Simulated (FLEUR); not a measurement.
FLEUR run on SrPdO₃ (Pm-3m, 5 atoms in the cell): self-consistent single point.

Method of the run: PBEsol, all-electron FLAPW (FLEUR), scalar-relativistic valence with spin-orbit coupling in second variation (FLEUR).

```
CELL_PARAMETERS angstrom
      4.12591     0.00000     0.00000
      0.00000     4.12591     0.00000
      0.00000     0.00000     4.12591
ATOMIC_POSITIONS crystal
  Sr 0.00000 0.00000 0.00000
  Pd 0.50000 0.50000 0.50000
  O  0.50000 0.50000 0.00000
  O  0.00000 0.50000 0.50000
  O  0.50000 0.00000 0.50000
```

Reference input (self-consistent single point, DFT, PBEsol, all-electron FLAPW (FLEUR), scalar-relativistic valence): Kmax = 4.6 1/bohr; GmaxXC = 13.8 1/bohr; xcFunctional = PBEs; jspins = 1; l_soc = F; mode = gauss; fermiSmearingEnergy = 0.00367493 Htr; mesh (inpgen div1-3) = 6 6 6; inpgen gamma flag = true; Gmax = 13.8 1/bohr; numbands = 0; maxIterBroyd = 40. This run's input differs from it in these lines:

```diff
@@ -19,2 +19,3 @@
 &kpt div1=6 div2=6 div3=6 gamma=t /
+&soc 0.0 0.0 /
 &end /
@@ -32,5 +33,5 @@
       <magnetism jspins="1"/>
-      <soc l_soc="F" theta="0.0" phi="0.0" spav="F"/>
+      <soc l_soc="T" theta="0.0" phi="0.0" spav="F"/>
       <expertModes spex="0" secvar="F"/>
-      <geometryOptimization l_f="T" forcealpha="1.0" forcemix="BFGS" epsdisp="0.00001" epsforce="0.00001"/>
+      <geometryOptimization l_f="F" forcealpha="1.0" forcemix="BFGS" epsdisp="0.00001" epsforce="0.00001"/>
       <ldaU l_linMix="F" mixParam="0.05" spinf="1.0"/>
@@ -101,2 +102,5 @@
          <relPos label="                   3">1.000/2.000 1.000/2.000 .0000000000</relPos>
+         <force calculate="T" relaxXYZ="TTT"/>
+      </atomGroup>
+      <atomGroup species="Oxygen (O)">
          <relPos label="                   4">.0000000000 1.000/2.000 1.000/2.000</relPos>
```

Log, with long lists cut:

```
 Iteration:     1   Distance:      34.71837801 me/bohr^3
 Iteration:     2   Distance:      28.08417849 me/bohr^3
 Iteration:     3   Distance:      13.46285943 me/bohr^3
 Iteration:     4   Distance:      25.32381521 me/bohr^3
 Iteration:     5   Distance:      12.66156187 me/bohr^3
   [... 13 lines left out ...]
 Iteration:    19   Distance:       0.00028147 me/bohr^3
 Iteration:    20   Distance:       0.00004646 me/bohr^3
 Iteration:    21   Distance:       0.00003111 me/bohr^3
 Iteration:    22   Distance:       0.00000864 me/bohr^3
 Run finished successfully
 Stop message:
   all done

[file out, last iteration]
             iter=     22
[...]
          total density-effective poten   -1.3758611865E+04
          total charge density-energy d   -2.6963725266E+02
 Updated energy parameters for spin:           1
[...]
 fermi energy and band-weighting factors:
   [... 14 lines left out ...]

[...]
FERMIE:
          first approx. to ef    (T=0)  :   0.265772 htr   (energy of the highest occ. eigenvalue)
          number of occ. states  (T=0)  :       1931
          first approx. to seigv (T=0)  : -22.619039 htr
          sum of weights of occ. states :  44.000000
          sum of semicore charge        :   0.000000 e
          fermi energy=   0.26496 har   work function=  -7.21005 ev
          number of valence electrons=  88.00000
   [... lines left out ...]
     k-point=   17
   [... 6 lines left out ...]
     k-point=   18
   [... 6 lines left out ...]
     k-point=   19
   [... 6 lines left out ...]
     k-point=   20
   [... 6 lines left out ...]
     k-point=   21
   [... 6 lines left out ...]
     k-point=   22
   [... 6 lines left out ...]
     k-point=   23
   [... 6 lines left out ...]
     k-point=   24
   [... 6 lines left out ...]
     k-point=   25
   [... 5 lines left out ...]
```

The run converged in 22 iterations. 

The starting cell comes from a database of computed structures (which also holds hypothetical and non-ambient phases and stackings), without a prior relaxation at this level. Its lattice was rescaled by a random factor within 2.5 % of one. Values depend on the basis (sphere radii, cutoffs, local orbitals), which need not be converged.

Cost on one core of a shared machine: roughly 5 min.
